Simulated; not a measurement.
## Effect of biaxial strain −1.67 %, plane normal [111], relaxed out of plane on ZrC

Base system: ZrC in the rock salt structure (space group Fm-3m, No. 225; a = 4.709 Å; relaxed with 0.1 eV smearing). Axes: x, y, z lie along the cube axes.

The change: compressive biaxial strain of 1.67 % in the plane normal to [111], as in epitaxy on a mismatched substrate; the out-of-plane cell vector and the atoms relax.

The values are results of PBE/PAW, no SOC, not measurements. Γ-centred 21×21×21 mesh, Fermi–Dirac width 0.1 eV.

The volume per atom shrinks by 0.31 Å³ (13.05 Å³ → 12.74 Å³) and the space group changes from Fm-3m (No. 225) to R-3m (No. 166). The shortest interatomic distance decreases by 0.0186 Å to 2.336 Å and the energy increases by 11 meV/atom. The pressure (mean of the normal stresses, compression positive) goes from zero to 5.7 GPa and the band gap remains zero. The out-of-plane strain amounts to +0.95 % and the ratio −ε⊥/ε∥ comes out as 0.57. The mean in-plane stress (compression positive) is +8.5 GPa.

Final structure (turned so that z lies along the plane normal):

```yaml
crystal:
  lattice:
    - [3.27404, 0.00000, 0.00000]
    - [1.63702, 2.83540, 0.00000]
    - [1.63702, -0.94513, 2.74441]
  atoms:
    - { symbol: Zr, position: [0.00000, 0.00000, 0.00000] }
    - { symbol: C, position: [0.00000, 0.50000, 0.50000] }
```

Stability against distortions was not tested. All final runs are without spin polarisation.
